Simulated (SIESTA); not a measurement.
SIESTA is run on Bi2Rh (P-1, 12 atoms in the cell), and the run fails. The aim is a self-consistent single point with DFT, LDA PW92, numerical atomic orbitals DZP, PseudoDojo LDA standard norm-conserving potentials (rewritten from UPF to PSML).

Cell that was meant: a = 6.7430 Å, b = 7.0300 Å, c = 7.0670 Å, α = 104.76°, β = 100.73°, γ = 105.79°.

Part of the input:

```
    12.742423258    0.000000000    0.000000000
    -3.614949700   12.783479448    0.000000000
    -2.486392031   -4.238916480   12.417620912
AtomicCoordinatesFormat      Ang
%block AtomicCoordinatesAndAtomicSpecies
     0.340131064    4.638371762    0.051517596  1
     3.174177936   -0.116783762    6.519604404  1
```

Log, with long lists cut:

```
reinit: Reading from file input.fdf

reinit: System Name: Bi2Rh
reinit: System Label: bi2rh

ERROR

FDF module: fdf_bline: block_fdf structure not initialized

     File: fdf.F90
     Line:  2491
Note: The following floating-point exceptions are signalling: IEEE_INVALID_FLAG IEEE_OVERFLOW_FLAG
STOP Stopping Program
```

Q: Read the log: what does the program object to, and what is the fix?

A: The fault is a section without its end line. Each %block needs its own %endblock, and the LatticeVectors block has none. To fix it, close the section. The program stopped before any SCF iteration.

The sound input it was made from differs as follows (other fixes are possible):
```diff
+%endblock LatticeVectors
```

With that input, the run converged in 13 iterations: free energy E − TS -30545.0454 eV; Fermi level (on the code's own zero) -4.19 eV; pressure -0.72 GPa; largest force (vector length) 0.157 eV/Å (DFT, LDA PW92, numerical atomic orbitals DZP, PseudoDojo LDA standard norm-conserving potentials (rewritten from UPF to PSML)).

On the sound input: the starting cell comes from a database of published, mostly measured structures (it also holds non-ambient and calculated ones), without a prior relaxation at this level. Spin polarisation is off. Values carry the incompleteness of an atom-centred basis.
